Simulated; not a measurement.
System: fluorite HgF₂. Method: dielectric-dependent PBEsol hybrid (PAW).

Settings: plane-wave cutoff 460 eV, 8×8×8 k mesh, Fermi–Dirac smearing 0.01 eV, scalar-relativistic PAW data made under PBE.

Cell (measured lattice):

```yaml
crystal:
  lattice:
    - [0.00000, 2.77000, 2.77000]
    - [2.77000, 0.00000, 2.77000]
    - [2.77000, 2.77000, 0.00000]
  atoms:
    - { symbol: Hg, position: [0.00000, 0.00000, 0.00000] }
    - { symbol: F, position: [0.25000, 0.25000, 0.25000] }
    - { symbol: F, position: [0.75000, 0.75000, 0.75000] }
```

Task: Estimate the band gap that the calculation returns.

Result: 
- band gap = 3.52 eV (on the SCF k mesh)

Note: cell and atoms aren't relaxed at this level (pressure -3.0 GPa).

Spin–orbit coupling is not included.

Computed values are for the static lattice.

Computing time: roughly 120 core-seconds.
